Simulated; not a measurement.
N on the 1x1 (0001) surface of W2C (cut with top plane 3 W), one in a 1x1 cell, energies for each (23.8 Å²). Energies are against ½ N2(g), without zero-point or thermal terms; each row is named by its start.

Host crystal: W2C, a metal or without a clear band gap (PBE).

Computed with PBE (plane waves to 420 eV, PAW).

Problem. Which site binds most strongly?
A) hollow W-W-W over W at depth 2.3 Å
B) hollow W-W-W over C at depth 3.5 Å
C) over C at depth 1.1 Å

Solution. B, hollow W-W-W over C at depth 3.5 Å. Adsorption energies: hollow W-W-W over C at depth 3.5 Å -2.61 eV; hollow W-W-W over W at depth 2.3 Å -1.82 eV; over C at depth 1.1 Å -1.17 eV.
